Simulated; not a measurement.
**PbTiO3 under a change: strain tensor (xx, yy, zz, yz, xz, xy) = (+0.65, −1.74, +0.44, +0.25, −0.34, +0.67) %**

Start from PbTiO$_{3}$ in the cubic perovskite structure (space group Pm-3m, No. 221; a = 3.936 Å). Axes: x, y, z lie along the cube axes.

Now apply this change: the symmetric strain tensor [0.0065 0.0067 -0.0033; 0.0067 -0.0174 0.0025; -0.0033 0.0025 0.0044], atoms relaxed at fixed cell.

Computed with r2SCAN, spin-orbit coupling left out, earlier PAW set. Settings: 8×8×8 k-points, 0.05 eV Fermi–Dirac smearing.

```json
[
 {"quantity": "volume per atom", "base": "12.19 Å³", "changed": "12.11 Å³", "shift": "-0.08 Å³"},
 {"quantity": "energy relative to the base (free energy F)", "base": "0 meV/atom", "changed": "+4.1 meV/atom", "shift": "+4.1 meV/atom"},
 {"quantity": "pressure (mean of the normal stresses, compression positive)", "base": "0.00 GPa", "changed": "1.47 GPa", "shift": "+1.47 GPa"},
 {"quantity": "band gap", "base": "1.93 eV", "changed": "1.81 eV", "shift": "-0.12 eV"},
 {"quantity": "gap character", "base": "–", "changed": "indirect, Y → Γ", "shift": "–"},
 {"quantity": "smallest direct gap", "base": "1.93 eV", "changed": "1.82 eV", "shift": "-0.11 eV"},
 {"quantity": "electron mass", "base": "–", "changed": "0.57 mₑ along x, 2.5 mₑ along y, 0.50 mₑ along z (at Γ)", "shift": "–"},
 {"quantity": "valley order (the lowest conduction-band minima on the path, energy above the VBM, named in the base's zone)", "base": "Γ 1.93 eV", "changed": "Γ 1.81 eV; X along [010] 1.82 eV; X along [001] 1.83 eV; X along [100] 1.83 eV", "shift": "–"},
 {"quantity": "stress (xx, yy, zz, yz, xz, xy; compression positive)", "base": "–", "changed": "(-0.29, 4.62, 0.09, -0.55, 0.73, -1.48) GPa", "shift": "–"}
]
```

With Pb present, leaving out spin-orbit coupling can change the band edges. Masses are band curvatures over ±0.01 Å⁻¹ around the edge. Stability against distortions was not tested. All final runs are without spin polarisation. Many cubic perovskites are stable only at high temperature; tilts and polar distortions were not tested. This is not the structure that PbTiO3 has at room temperature and ambient pressure. Labels are those of the standard path for the cell's own space group.
